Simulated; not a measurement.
Consider a periodic stack without vacuum, fcc Al (1 1 1) on Li3N (0 0 1) (film strained to the substrate, started from cuts of the bulks and a machine-learned relaxation): substrate slab Li77N28, film Al48, surface cells [[-3, -1], [-2, -3]] and [[2, -4], [4, -2]], film strained by -2.9 and -2.9 %, outermost planes LiN/LiN and Al/Al as cut, which need not be the usual terminations and can put a slab off its formula. Its start:

```
CELL_PARAMETERS angstrom
      9.61263     0.00000     0.05842
      4.80631     8.32478     0.01275
     -1.45855    -1.43329    24.30924
ATOMIC_POSITIONS crystal
  Li 0.94091 0.47421 0.03686
  Li 0.51421 0.60800 0.07490
  Li 0.78919 0.19478 0.05248
  Li 0.37586 0.33074 0.06658
  Li 0.66239 0.88275 0.03572
  Li 0.22841 0.03924 0.03294
  Li 0.08490 0.76551 0.07562
  Li 0.71384 0.66052 0.07511
  Li 0.27367 0.80452 0.05259
  Li 0.54808 0.38604 0.03345
  Li 0.12466 0.51948 0.08009
  Li 0.42472 0.07977 0.06349
  Li 0.99270 0.23543 0.05820
  Li 0.83022 0.95875 0.07300
  N  0.89688 0.71166 0.06370
  N  0.47179 0.84009 0.05884
  N  0.74952 0.42653 0.05333
  N  0.32029 0.56865 0.06369
  N  0.60431 0.14039 0.05426
  N  0.18352 0.28217 0.05843
  N  0.03036 0.99928 0.06035
  Li 0.87692 0.73997 0.14347
  Li 0.44108 0.88722 0.13949
  Li 0.75900 0.42251 0.13716
  Li 0.32774 0.57947 0.14317
  Li 0.59995 0.16836 0.13764
  Li 0.17452 0.28079 0.14000
  Li 0.04469 0.02526 0.14096
  Li 0.93334 0.50747 0.20490
  Li 0.50655 0.64915 0.20540
  Li 0.79035 0.21795 0.20562
  Li 0.35725 0.36773 0.20716
  Li 0.64665 0.93529 0.20669
  Li 0.21665 0.07916 0.21521
  Li 0.07405 0.79286 0.20661
  Li 0.69583 0.70104 0.23036
  Li 0.26827 0.83923 0.23000
  Li 0.55300 0.41542 0.22933
  Li 0.12198 0.56024 0.23289
  Li 0.41027 0.13063 0.22677
  Li 0.97629 0.27694 0.22988
  Li 0.83815 0.98756 0.23160
  N  0.88465 0.74825 0.22084
  N  0.45626 0.88982 0.21765
  N  0.74220 0.46061 0.21501
  N  0.31389 0.60413 0.21994
  N  0.59881 0.17597 0.21573
  N  0.16931 0.31914 0.21798
  N  0.02804 0.03247 0.21867
  Li 0.88371 0.76385 0.30034
  Li 0.45600 0.90366 0.29722
  Li 0.74092 0.47632 0.29549
  Li 0.31622 0.61931 0.29920
  Li 0.59687 0.19159 0.29585
  Li 0.17254 0.33144 0.29772
  Li 0.03015 0.04565 0.29805
  Li 0.93289 0.54141 0.38810
  Li 0.50170 0.68491 0.39283
  Li 0.78889 0.25680 0.37955
  Li 0.36299 0.39269 0.38580
  Li 0.65020 0.96563 0.38331
  Li 0.21946 0.11098 0.39311
  Li 0.07735 0.82743 0.39036
  Li 0.69207 0.72289 0.36507
  Li 0.26615 0.87011 0.36535
  Li 0.54782 0.44517 0.36679
  Li 0.12266 0.58520 0.36552
  Li 0.40701 0.15189 0.36433
  Li 0.98602 0.29693 0.36443
  Li 0.83972 0.01192 0.36673
  N  0.88668 0.77691 0.38075
  N  0.45730 0.91783 0.37674
  N  0.74231 0.49014 0.37492
  N  0.31281 0.63345 0.37882
  N  0.60018 0.20354 0.37555
  N  0.17189 0.34781 0.37749
  N  0.02855 0.06313 0.37741
  Li 0.87818 0.79782 0.45963
  Li 0.48336 0.93325 0.45375
  Li 0.75701 0.48645 0.45277
  Li 0.28535 0.63377 0.45539
  Li 0.60608 0.20783 0.45412
  Li 0.16735 0.38090 0.45535
  Li 0.99128 0.09497 0.45397
  Li 0.92083 0.57178 0.52874
  Li 0.49488 0.71924 0.52133
  Li 0.78260 0.27804 0.53742
  Li 0.35296 0.42783 0.54613
  Li 0.62095 0.02871 0.57500
  Li 0.19944 0.14559 0.51973
  Li 0.06956 0.85664 0.55447
  Li 0.67761 0.77907 0.54511
  Li 0.24031 0.89955 0.51406
  Li 0.54037 0.47321 0.51799
  Li 0.11860 0.61391 0.55298
  Li 0.41019 0.18156 0.52366
  Li 0.96467 0.34041 0.54782
  Li 0.82125 0.03560 0.53648
  N  0.87865 0.80359 0.54498
  N  0.43733 0.95739 0.53163
  N  0.73151 0.52375 0.53226
  N  0.30563 0.66574 0.53450
  N  0.58959 0.24239 0.53807
  N  0.16135 0.37725 0.53535
  N  0.01403 0.09357 0.53392
  Al 0.28330 0.51733 0.66449
  Al 0.70128 0.54016 0.60851
  Al 0.36937 0.68991 0.60768
  Al 0.88542 0.77887 0.62115
  Al 0.61538 0.81819 0.66801
  Al 0.36729 0.99287 0.60453
  Al 0.10819 0.84717 0.67156
  Al 0.79685 0.07575 0.66567
  Al 0.46396 0.18059 0.67044
  Al 0.03923 0.10574 0.61103
  Al 0.58649 0.32426 0.61255
  Al 0.18454 0.33384 0.61037
  Al 0.64825 0.19101 0.76850
  Al 0.17681 0.17149 0.70413
  Al 0.83161 0.33677 0.69138
  Al 0.28662 0.36752 0.76226
  Al 0.98033 0.53401 0.69338
  Al 0.70057 0.62372 0.75306
  Al 0.50966 0.48895 0.73790
  Al 0.13661 0.68561 0.76325
  Al 0.82097 0.86325 0.74045
  Al 0.35310 0.83220 0.73640
  Al 0.98187 0.06667 0.75871
  Al 0.47810 0.03535 0.76091
  Al 0.00003 0.89435 0.85573
  Al 0.51904 0.84987 0.83762
  Al 0.19570 0.03191 0.83773
  Al 0.66334 0.04427 0.86514
  Al 0.32596 0.23637 0.86043
  Al 0.99726 0.35428 0.79831
  Al 0.82111 0.22274 0.85591
  Al 0.51762 0.38521 0.90920
  Al 0.18509 0.55999 0.87634
  Al 0.68180 0.53833 0.86161
  Al 0.36707 0.66945 0.83224
  Al 0.87550 0.69008 0.83063
  Al 0.27605 0.56744 0.98737
  Al 0.96742 0.46910 0.91227
  Al 0.50901 0.74629 0.98647
  Al 0.95692 0.69747 0.98990
  Al 0.70681 0.78897 0.92588
  Al 0.38495 0.02065 0.93480
  Al 0.24800 0.82024 0.92850
  Al 0.98516 0.96275 0.98627
  Al 0.59491 0.12766 0.97635
  Al 0.03899 0.16684 0.93565
  Al 0.74145 0.42912 0.97500
  Al 0.20955 0.30907 0.98428
```

The start was prepared with a machine-learned potential, and the result is one local minimum, with the in-plane cell held and forces under 0.04 eV/Å; the film can end far from its bulk form.

Calculation: PBE (plane waves to 420 eV, PAW). No spin–orbit coupling; the runs are not spin-polarised; PBE gaps are too small against experiment. Its k-point mesh 3×3×1, Fermi–Dirac width 0.05 eV.

Predict the relaxed interface.

The interface area is 80.0 Å². The period is 24.49 Å and the height differences between the outermost single atoms of the two rumpled sides, at the two interfaces, are 0.28 and -0.10 Å (negative: the sides interlock; these are not spacings between mean planes). The Al–Li contacts across the interfaces within 1.22 times the sum of covalent radii is 78, mean 2.75 Å and the Al–N contacts across the interfaces within 1.22 times the sum of covalent radii is 14, mean 1.90 Å.
